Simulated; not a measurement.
Start of a relaxation of fcc Al (0 0 1) on tetragonal BaTiO3 (1 0 0) (film strained to the substrate, faces as cut), prepared with a machine-learned potential:

```xyz
30
Lattice="4.2023 0.0000 -0.0400 0.0000 3.9857 0.0003 -0.2577 -1.3269 26.6413" Properties=species:S:1:pos:R:3 pbc="T T T"
Ba    -0.2926     0.0918     2.9890
Ti     1.7591     2.0957     1.0277
O      3.8343     2.0985     0.8638
O      1.7531     2.0849     2.8581
O      1.7382     0.1033     0.8147
Ba    -0.1881     0.0850     7.0894
Ti     1.9428     2.0787     5.0863
O      3.7787     2.0790     4.9501
O      1.8126     2.0779     6.9398
O      1.7479     0.0867     4.9249
Ba    -0.1065     0.0911    11.2102
Ti     2.0218     2.0824     9.1494
O      3.8498     2.0782     9.0101
O      1.8839     2.0898    11.0348
O      1.8247     0.0858     8.9999
Ti     2.0919     2.0721    13.0766
O      3.8944     2.0979    12.9693
O      1.8617     0.1216    13.0813
Al     0.9789     2.8544    17.5807
Al     3.0589     0.8863    17.5830
Al     3.0860     2.8546    15.6688
Al     0.9664     0.8304    15.6160
Al     0.9708    -1.1117    21.5569
Al     3.1098     0.9003    21.5918
Al     3.0394     2.8909    19.6063
Al     0.9439     0.8863    19.5638
Al     1.3209    -1.2045    25.5355
Al     3.5484     0.8120    25.6170
Al     3.2956    -1.1397    23.6812
Al     1.1599     0.8424    23.5312
```

These are PBE (plane waves to 420 eV, PAW) values and carry that method's errors. No spin–orbit coupling; the runs are not spin-polarised. Its k-point mesh 7×8×1, Fermi–Dirac width 0.05 eV.

Held fixed: cell quantities a, b, gamma; free forces relaxed under 0.04 eV/Å.

Q: What does it relax into, and how much energy is released?

A: The energy falls by 1.222 eV, and the end has space group P1.

```xyz
30
Lattice="4.2025 0.0002 -0.0090 -0.0003 3.9854 -0.0494 -0.0645 -1.6585 26.2548" Properties=species:S:1:pos:R:3 pbc="T T T"
Ba    -0.4273     0.1251     3.0252
Ti     1.6612     2.0935     1.0552
O      3.7024     2.0913     0.9427
O      1.6077     2.1181     2.9719
O      1.6247     0.0987     0.9172
Ba    -0.3796     0.1756     7.0254
Ti     1.7762     2.1433     5.0175
O      3.6152     2.1433     4.9780
O      1.6159     2.1696     6.9906
O      1.5824     0.1510     4.9948
Ba    -0.4087     0.2266    11.0232
Ti     1.7873     2.1931     8.9775
O      3.6272     2.1958     8.9978
O      1.6341     2.2219    11.0096
O      1.5936     0.2037     9.0390
Ti     1.6759     2.2465    12.9344
O      3.7350     2.2496    13.0290
O      1.6435     0.2565    13.1134
Al     1.6102     2.2998    17.0496
Al     3.7172     0.3051    16.9715
Al     3.7613     2.2727    14.9169
Al     1.6386     0.2807    15.0260
Al     1.5678    -1.6332    21.1960
Al     3.6701     0.3578    21.1502
Al     3.6854     2.3255    19.0815
Al     1.5858     0.3317    19.0966
Al     1.5587    -1.5841    25.2607
Al     3.6899     0.4105    25.3093
Al     3.6727    -1.6074    23.3106
Al     1.5713     0.3853    23.1941
```
